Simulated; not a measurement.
Ag on monolayer 1H MoS2, one in a 3x3 cell, energies for each (79.0 Å²). Energies are against an atom of fcc Ag, without zero-point or thermal terms; each row is named by its start.

The numbers are results of PBE (plane waves to 420 eV, PAW, 2x2x1 k-mesh), not measurements.

Task: Which site binds most weakly?
A) over Mo at depth 1.6 Å
B) hollow S-S-S
C) top S

Result: C, top S. Adsorption energies: hollow S-S-S 2.00 eV; over Mo at depth 1.6 Å 2.06 eV; top S 2.18 eV. The other two sites lie too close together for this coarse k-mesh to settle their order.
